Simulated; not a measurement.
The reference is Sr in the fcc (Cu type) structure (space group Fm-3m, No. 225; a = 6.029 Å). Axes: x, y, z lie along the cube axes.

Method: PBE, PAW, 420 eV (no spin-orbit coupling).

Before the change:

The pressure is 0.0 GPa and the shortest interatomic distance is 4.263 Å.

Perturbation: compressive biaxial strain of 2.50 % in the plane normal to [001], as in epitaxy on a mismatched substrate; the out-of-plane cell vector and the atoms relax.

Task: What does the calculation give for the pressure, energy relative to the base and shortest interatomic distance after the change?

Result: The pressure (mean of the normal stresses, compression positive) goes from zero to 0.2 GPa; the energy goes up by 2.8 meV/atom; the shortest interatomic distance falls by 0.1066 Å, from 4.263 Å to 4.157 Å.

Whether these cells are dynamically stable was not tested.
